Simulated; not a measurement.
Take Mg3Sb2 (space group P-3m1, No. 164) as the base.

Space group P-3m1 (No. 164); a = 4.596 Å, b = 4.596 Å, c = 7.272 Å, α = 90.00°, β = 90.00°, γ = 120.00°

| atom | site | symmetry | x | y | z |
|---|---|---|---|---|---|
| Sb | 2d | 3m. | 0.3333 | 0.6667 | 0.2258 |
| Mg | 1a | -3m. | 0.0000 | 0.0000 | 0.0000 |
| Mg | 2d | 3m. | 0.6667 | 0.3333 | 0.3676 |

The other end (x = 1) is Mg$_{3}$Sn$_{2}$ (space group P-3m1, No. 164; a hypothetical phase, not in the database extracts checked): 26.51 Å³/atom, gap zero; this end may not be an ambient phase.

Level of theory: PBE, no spin-orbit coupling.

Sn replaces a fraction x of Sb; each row is one arrangement (x, atoms in the cell, starting space group or random), fully relaxed.

One change was made to it. Results:

The band gap changes from 0.15 eV to zero; the deviation of the volume from the linear (Vegard-type) interpolation is +0.2 %; the mixing energy is +0.02 eV/atom (to 0.01 eV only: unlike meshes or grids) (against an end that may be hypothetical).

Question: Which of these changes matches the shifts?
A. x(Sn) = 0.5, 10 atoms, C2/m
B. x(Sn) = 0.5, 10 atoms, P2_1/m
C. x(Sn) = 0.25, 10 atoms, Cm

Answer: C, x(Sn) = 0.25, 10 atoms, Cm. For comparison, the deviation of the volume from the linear in the other runs: x(Sn) = 0.5, 10 atoms, C2/m gives -0.4 %; x(Sn) = 0.5, 10 atoms, P2_1/m gives +0.8 %.

These are small ordered cells, not random alloys; other orderings at the same x differ. Spin-orbit coupling, missing from the scalar runs, can matter with Sb. Stability against distortions was not tested. The final runs are not spin-polarised. An odd electron count without spin: Mg6SnSb3. The zero or small gap of Mg3Sb2 can change with the level of theory.
